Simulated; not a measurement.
System: cubic perovskite TlCdF3. Method: PBE0 (plane waves, PAW).

Settings: plane-wave cutoff 460 eV, 6×6×6 k mesh, Fermi–Dirac smearing 0.01 eV, scalar-relativistic PAW data made under PBE.

Energies at three volumes about the minimum:

```csv
V (Å³/atom),E − E_lowest (meV/atom)
17.107,2.09
17.725,0.00
17.984,1.61
```

Problem. Fit a parabola by hand: where is the minimum, what lattice constant follows, and what is the bulk modulus?

Solution. Slopes: (0.00 − 2.09)/(17.725 − 17.107) = -3.382 and (1.61 − 0.00)/(17.984 − 17.725) = 6.216 meV/Å³. Curvature E″ = 2 × (6.216 − (-3.382))/(17.984 − 17.107) = 21.888 meV/Å⁶. From the middle of the first interval, the slope vanishes at V0 = 17.4160 − (-3.382)/21.888 = 17.571 Å³/atom. B = V0 E″ = 17.571 × 21.888 meV/Å³ × 0.1602 GPa per meV/Å³ = 61.6 GPa. With 5 atoms in the cube, a = (5 × 17.571)^(1/3) = 4.446 Å. The full Birch–Murnaghan fit to all volumes gives V0 = 17.560 Å³/atom and B0 = 62.2 GPa.

Measured, for comparison: equilibrium volume per atom 17.04 Å³/atom (temperature not stated, not corrected to a static lattice, from a published cell, temperature and pressure not stated; as tabulated in Moreira and Dias (2007), arXiv:cond-mat/0703451). Computed less measured: equilibrium volume per atom +3.1 %.

Note: the relaxation could not lower the start's symmetry, so the cell can be a saddle point above a distorted one.
